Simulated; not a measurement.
# Spacing of layers (Å) in related cells

A. SnO (P4/nmm)
B. PbO (P4/nmm)

Plane-wave PAW calculations with the program, its default PAW set. Each column's cells are at rest at that level. No structure search was made; lower ones may exist. For stacks the gap between the facing planes of neighbouring layers, for slabs the distance of the two top planes (atoms within 0.45 Å in height make one plane), for layered crystals the repeat.

```tsv
system	PBE+D3(BJ)	r2SCAN+D4 (own geometry)
A	4.76 (repeat)	4.81 (repeat)
B	5.00 (repeat)	5.12 (repeat)
```

With PBE+D3(BJ) the value of B exceeds that of A by 0.24 Å. With r2SCAN+D4 (own geometry) the value of B exceeds that of A by 0.31 Å.
